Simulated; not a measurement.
Consider SnSe2 in the CdI2 type structure (space group P-3m1, No. 164; a = 3.840 Å, c = 6.007 Å; layered, stacked along the Cartesian z axis). Axes: x lies along a and z along c of the hexagonal cell.

All numbers come from PBE-D3(BJ), PAW, 420 eV (no spin-orbit coupling).

Before the change:

The smallest direct gap comes out as 0.82 eV, the band gap comes out as 0.36 eV and the shortest interatomic distance is 2.730 Å.

The change: a pure shear with ε_xz = ε_zx = 0.0057; the atoms relax in the strained cell.

What does the calculation give for the stress after the change?

The stress (xx, yy, zz, yz, xz, xy; compression positive) amounts to (0.00, 0.00, 0.01, -0.01, -0.12, 0.02) GPa.

Predict the new smallest direct gap.

The smallest direct gap stays 0.82 eV.

Estimate the effect on the band gap.

The band gap grows by 0.01 eV (0.36 eV → 0.37 eV).

What does the calculation give for the shortest interatomic distance after the change?

The shortest interatomic distance shrinks by 0.0036 Å to 2.727 Å.

Whether these cells are dynamically stable was not tested.
